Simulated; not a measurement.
A computed series for PbS: response to strain

Base system: PbS in the rock salt structure (space group Fm-3m, No. 225).

```cif
data_Pb4S4
_chemical_formula_sum 'S4 Pb4'
_space_group_name_H-M_alt 'Fm-3m'
_space_group_IT_number 225
_space_group_name_Hall '-F 4 2 3'
_cell_length_a 5.97499
_cell_length_b 5.97499
_cell_length_c 5.97499
_cell_angle_alpha 90.000
_cell_angle_beta 90.000
_cell_angle_gamma 90.000
loop_
_atom_site_label
_atom_site_type_symbol
_atom_site_symmetry_multiplicity
_atom_site_Wyckoff_symbol
_atom_site_fract_x
_atom_site_fract_y
_atom_site_fract_z
_atom_site_occupancy
S1 S 4 a 0.00000 0.00000 0.00000 1
Pb1 Pb 4 b 0.50000 0.50000 0.50000 1
```
(The calculation used a cell of 2 atoms; values per cell refer to that cell.)

Strains are applied to the cell and any free atomic positions relax.

Calculations: r2SCAN (PAW; 500 eV plane waves; no spin-orbit coupling), earlier PAW set.

| isotropic strain (%) | pressure (GPa) |
|---|---|
| -3.44 | 7.6 |
| -2.09 | 4.2 |
| 0 | 0.0 |
| 0.76 | -1.3 |
| 0.79 | -1.3 |
| 1.77 | -2.7 |

Problem. Fit P = P₀ − Bδ + Cδ² with δ = (1 + ε)³ − 1 to the rows other than 0.76 % and find the bulk modulus at zero strain.

Solution. Least squares on the printed values gives P₀ = 0.0 GPa, B = 58.7 GPa, C = 176 GPa (largest residual 0.0 GPa). The bulk modulus −V dP/dV at zero strain is B, 58.7 GPa.

Stability against distortions was not tested.
